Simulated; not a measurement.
Take InP in the zinc blende structure (space group F-43m, No. 216) as the base.

```
CELL_PARAMETERS angstrom
      0.00000     2.97977     2.97977
      2.97977     0.00000     2.97977
      2.97977     2.97977     0.00000
ATOMIC_POSITIONS crystal
  P  0.75000 0.75000 0.75000
  In 0.00000 0.00000 0.00000
```

The other end (x = 1) is InAs in the zinc blende structure (space group F-43m, No. 216): 29.59 Å³/atom, gap zero.

Calculations: PBE (PAW; 420 eV plane waves; no spin-orbit coupling).

Base values:

| Property | Value |
|---|---|
| Band gap | 0.44 eV |
| Gap character | direct at Γ |

The change: As replaces 25.0 % of the P, ordered in a cell of 8 atoms (starting symmetry P-43m) and fully relaxed.

Starting cell:

```yaml
crystal:
  lattice:
    - [-6.01784, 0.00000, 0.00000]
    - [0.00000, -6.01784, 0.00000]
    - [0.00000, 0.00000, 6.01784]
  atoms:
    - { symbol: P, position: [0.25000, 0.25000, 0.75000] }
    - { symbol: P, position: [0.75000, 0.25000, 0.25000] }
    - { symbol: P, position: [0.25000, 0.75000, 0.25000] }
    - { symbol: As, position: [0.75000, 0.75000, 0.75000] }
    - { symbol: In, position: [0.00000, 0.00000, 0.00000] }
    - { symbol: In, position: [0.50000, 0.00000, 0.50000] }
    - { symbol: In, position: [0.00000, 0.50000, 0.50000] }
    - { symbol: In, position: [0.50000, 0.50000, 0.00000] }
```

Question: Predict the new band gap, deviation of the volume from the linear, mean first-shell distances and gap character.

Answer: The band gap drops by 0.266 eV (0.44 eV → 0.18 eV); the deviation of the volume from the linear (Vegard-type) interpolation comes out as -0.1 %; the mean first-shell distances amounts to P–In 2.591 Å (end compound 2.581 Å), As–In 2.647 Å (end compound 2.679 Å); the gap character (in this cell's own zone, which can be folded) stays direct at Γ.

Each cell is one ordered arrangement of few atoms, which overstates ordering effects compared with a random alloy. Whether these cells are dynamically stable was not tested. All final runs are without spin polarisation. The zero or small gap of In4AsP3 and InAs can change with the level of theory. k-point labels follow each cell's own Brillouin zone.
